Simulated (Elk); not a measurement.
## Short convergence ladders for Zn (P-3m1, 2 atoms in the cell)

```yaml
crystal:
  lattice:
    - [1.33665, -2.31515, 0.00000]
    - [1.33665, 2.31515, 0.00000]
    - [0.00000, 0.00000, 4.97475]
  atoms:
    - { symbol: Zn, position: [0.33333, 0.66667, 0.26005] }
    - { symbol: Zn, position: [0.66667, 0.33333, 0.75000] }
```

Base method: PBE, all-electron FP-LAPW, Elk's shipped species files, APW+lo basis with extra local orbitals run with Elk 10.2.4.

Base settings: xctype = 20; rgkmax = 7.5; swidth = 0.00367493 Ha; ngridk = 5 5 3; tforce = true; gmaxvr = 18 1/bohr; lmaxapw = 10; lmaxo = 8; nxlo = 2; lorbcnd = true.

**The density cutoff**

The mesh stays at the base's, so the ladder's end is converged at best in this setting alone.

Only quantities that move along the ladder and can be compared are tabulated.

```csv
gmaxvr,free energy less the last step's (meV/atom)
6.3 1/bohr,-0.81
7.7 1/bohr,-0.15
10 1/bohr,-0.17
12.6 1/bohr,-0.19
18 1/bohr,0.00
```

Coarsest gmaxvr that holds the free energy within 0.5 meV/atom of the last step, with all finer ones: 7.7 1/bohr; the step before is off by 0.81 meV/atom.

**The setting lmaxo**

At lmaxo = 3, lmaxi was lowered too, from 4 to 3, so that row holds the effect of both.

The mesh stays at the base's, so the ladder's end is converged at best in this setting alone.

Only quantities that move along the ladder and can be compared are tabulated.

| lmaxo | free energy less the last step's (meV/atom) |
|---|---|
| 3 | 5.51 |
| 4 | 1.53 |
| 5 | 0.98 |
| 7 | 0.07 |
| 8 | 0.00 |

Coarsest lmaxo that holds the free energy within 5 meV/atom of the last step, with all finer ones: 4; the step before is off by 5.5 meV/atom.

On the base run: the starting cell has typed, rounded lattice constants, without a prior relaxation at this level. Its lattice was rescaled by up to half a per cent. One atom was moved a little off its site on purpose. Values depend on the basis (sphere radii, cutoffs, local orbitals), which need not be converged. Without a gap this mesh is coarse (it stands for a supercell whose shortest vector is 13 Å).

Left out of this page: 2 runs of the series outside the window shown, repeating another row's setting, or not comparable.
